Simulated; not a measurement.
Element substitutions in SiC

Start from SiC in the wurtzite structure (space group P6_3mc, No. 186; a = 3.075 Å, c = 5.048 Å).

Each row replaces one element on all its sites; cell and atoms are relaxed.

Calculations: r2SCAN, PAW, 500 eV (without spin-orbit coupling).

| change | band gap | shortest interatomic distance | density | space group |
|---|---|---|---|---|
| base | 2.65 eV | 1.883 Å | 3.22 g/cm³ | P6_3mc (No. 186) |
| Si → S | 2.78 eV | 1.527 Å | 1.22 g/cm³ | P6_3mc (No. 186) |
| Si → Mn | zero | 1.988 Å | 5.41 g/cm³ | P6_3/mmc (No. 194) |
| C → N | zero | 1.848 Å | 3.64 g/cm³ | P6_3mc (No. 186) |

Other magnetic orders, which the real material may have, were not ruled out. Whether these cells are dynamically stable was not tested. As relaxed here, CS, MnC and SiN are hypothetical phases, not in the database extracts checked. Spin-polarised in the final run: MnC, with ferromagnetic order of the Mn moments; the other runs are not. CS did not stay wurtzite: it fell apart into separate C–S molecules, each atom with a single close neighbour, so its gap and density are those of a loose molecular packing. MnC flattened into a structure in which each Mn has five C neighbours. SiN stretched markedly along c on relaxing but stayed wurtzite-like, each atom keeping four neighbours of the other element.
